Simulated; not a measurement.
# PbF2: response to strain

Base system: PbF2 in the fluorite structure (space group Fm-3m, No. 225; a = 5.8987 Å). Axes: x, y, z lie along the cube axes.

Strains are applied to the cell and any free atomic positions relax; under biaxial strain the out-of-plane vector relaxes too.

Method: PBEsol (PAW; 420 eV plane waves; no SOC).

Candidates:
(a) biaxial strain −2.08 %, plane normal [111], relaxed out of plane
(b) biaxial strain +0.83 %, plane normal [111], relaxed out of plane
(c) biaxial strain +1.25 %, plane normal [111], relaxed out of plane
(d) biaxial strain +2.08 %, plane normal [111], relaxed out of plane

**Question.** Order them by out-of-plane strain, highest first.

**Answer.** (a) biaxial strain −2.08 %, plane normal [111], relaxed out of plane (+2.48 %), (b) biaxial strain +0.83 %, plane normal [111], relaxed out of plane (-0.95 %), (c) biaxial strain +1.25 %, plane normal [111], relaxed out of plane (-1.42 %), (d) biaxial strain +2.08 %, plane normal [111], relaxed out of plane (-2.35 %)

No phonon test of stability was made.
